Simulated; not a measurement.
Start of a relaxation of (BaZrO3)4/(LaScO3)4 cubic perovskite (001) superlattice on LaScO3 (LaScO3 held in this type, which need not be the stable form; untilted, as the cell's symmetry holds it, where a distortion can lie lower):

```yaml
crystal:
  lattice:
    - [4.07074, 0.00000, 0.00000]
    - [0.00000, 4.07074, 0.00000]
    - [0.00000, 0.00000, 33.71930]
  atoms:
    - { symbol: Ba, position: [0.00000, 0.00000, 0.00000] }
    - { symbol: O, position: [0.50000, 0.50000, 0.00000] }
    - { symbol: Zr, position: [0.50000, 0.50000, 0.06464] }
    - { symbol: O, position: [0.50000, 0.00000, 0.06464] }
    - { symbol: O, position: [0.00000, 0.50000, 0.06464] }
    - { symbol: Ba, position: [0.00000, 0.00000, 0.12928] }
    - { symbol: O, position: [0.50000, 0.50000, 0.12928] }
    - { symbol: Zr, position: [0.50000, 0.50000, 0.19391] }
    - { symbol: O, position: [0.50000, 0.00000, 0.19391] }
    - { symbol: O, position: [0.00000, 0.50000, 0.19391] }
    - { symbol: Ba, position: [0.00000, 0.00000, 0.25855] }
    - { symbol: O, position: [0.50000, 0.50000, 0.25855] }
    - { symbol: Zr, position: [0.50000, 0.50000, 0.32319] }
    - { symbol: O, position: [0.50000, 0.00000, 0.32319] }
    - { symbol: O, position: [0.00000, 0.50000, 0.32319] }
    - { symbol: Ba, position: [0.00000, 0.00000, 0.38783] }
    - { symbol: O, position: [0.50000, 0.50000, 0.38783] }
    - { symbol: Zr, position: [0.50000, 0.50000, 0.45246] }
    - { symbol: O, position: [0.50000, 0.00000, 0.45246] }
    - { symbol: O, position: [0.00000, 0.50000, 0.45246] }
    - { symbol: La, position: [0.00000, 0.00000, 0.51496] }
    - { symbol: O, position: [0.50000, 0.50000, 0.51496] }
    - { symbol: Sc, position: [0.50000, 0.50000, 0.57533] }
    - { symbol: O, position: [0.50000, 0.00000, 0.57533] }
    - { symbol: O, position: [0.00000, 0.50000, 0.57533] }
    - { symbol: La, position: [0.00000, 0.00000, 0.63569] }
    - { symbol: O, position: [0.50000, 0.50000, 0.63569] }
    - { symbol: Sc, position: [0.50000, 0.50000, 0.69605] }
    - { symbol: O, position: [0.50000, 0.00000, 0.69605] }
    - { symbol: O, position: [0.00000, 0.50000, 0.69605] }
    - { symbol: La, position: [0.00000, 0.00000, 0.75641] }
    - { symbol: O, position: [0.50000, 0.50000, 0.75641] }
    - { symbol: Sc, position: [0.50000, 0.50000, 0.81678] }
    - { symbol: O, position: [0.50000, 0.00000, 0.81678] }
    - { symbol: O, position: [0.00000, 0.50000, 0.81678] }
    - { symbol: La, position: [0.00000, 0.00000, 0.87714] }
    - { symbol: O, position: [0.50000, 0.50000, 0.87714] }
    - { symbol: Sc, position: [0.50000, 0.50000, 0.93750] }
    - { symbol: O, position: [0.50000, 0.00000, 0.93750] }
    - { symbol: O, position: [0.00000, 0.50000, 0.93750] }
```

Calculation: PBE (plane waves to 420 eV, PAW). No spin–orbit coupling. Its k-point mesh 9×9×1, Fermi–Dirac width 0.05 eV.

Held fixed: cell quantities a, b, angles; free forces relaxed under 0.02 eV/Å.

Task: What does it relax into, and how much energy is released?

Result: The energy falls by 2.856 eV, and the end has space group P4mm, which the start had and the run cannot lower.

```yaml
crystal:
  lattice:
    - [4.07074, 0.00000, 0.00000]
    - [0.00000, 4.07074, 0.00000]
    - [0.00000, 0.00000, 35.02631]
  atoms:
    - { symbol: Ba, position: [0.00000, 0.00000, 0.01175] }
    - { symbol: O, position: [0.50000, 0.50000, 0.00472] }
    - { symbol: Zr, position: [0.50000, 0.50000, 0.07242] }
    - { symbol: O, position: [0.50000, 0.00000, 0.06609] }
    - { symbol: O, position: [0.00000, 0.50000, 0.06609] }
    - { symbol: Ba, position: [0.00000, 0.00000, 0.13647] }
    - { symbol: O, position: [0.50000, 0.50000, 0.13055] }
    - { symbol: Zr, position: [0.50000, 0.50000, 0.19848] }
    - { symbol: O, position: [0.50000, 0.00000, 0.19177] }
    - { symbol: O, position: [0.00000, 0.50000, 0.19177] }
    - { symbol: Ba, position: [0.00000, 0.00000, 0.26223] }
    - { symbol: O, position: [0.50000, 0.50000, 0.25646] }
    - { symbol: Zr, position: [0.50000, 0.50000, 0.32432] }
    - { symbol: O, position: [0.50000, 0.00000, 0.31761] }
    - { symbol: O, position: [0.00000, 0.50000, 0.31761] }
    - { symbol: Ba, position: [0.00000, 0.00000, 0.38841] }
    - { symbol: O, position: [0.50000, 0.50000, 0.38232] }
    - { symbol: Zr, position: [0.50000, 0.50000, 0.45002] }
    - { symbol: O, position: [0.50000, 0.00000, 0.44382] }
    - { symbol: O, position: [0.00000, 0.50000, 0.44382] }
    - { symbol: La, position: [0.00000, 0.00000, 0.52155] }
    - { symbol: O, position: [0.50000, 0.50000, 0.50731] }
    - { symbol: Sc, position: [0.50000, 0.50000, 0.57386] }
    - { symbol: O, position: [0.50000, 0.00000, 0.56207] }
    - { symbol: O, position: [0.00000, 0.50000, 0.56207] }
    - { symbol: La, position: [0.00000, 0.00000, 0.64690] }
    - { symbol: O, position: [0.50000, 0.50000, 0.63064] }
    - { symbol: Sc, position: [0.50000, 0.50000, 0.69825] }
    - { symbol: O, position: [0.50000, 0.00000, 0.68696] }
    - { symbol: O, position: [0.00000, 0.50000, 0.68696] }
    - { symbol: La, position: [0.00000, 0.00000, 0.77132] }
    - { symbol: O, position: [0.50000, 0.50000, 0.75504] }
    - { symbol: Sc, position: [0.50000, 0.50000, 0.82269] }
    - { symbol: O, position: [0.50000, 0.00000, 0.81140] }
    - { symbol: O, position: [0.00000, 0.50000, 0.81140] }
    - { symbol: La, position: [0.00000, 0.00000, 0.89551] }
    - { symbol: O, position: [0.50000, 0.50000, 0.87944] }
    - { symbol: Sc, position: [0.50000, 0.50000, 0.94756] }
    - { symbol: O, position: [0.50000, 0.00000, 0.93581] }
    - { symbol: O, position: [0.00000, 0.50000, 0.93581] }
```
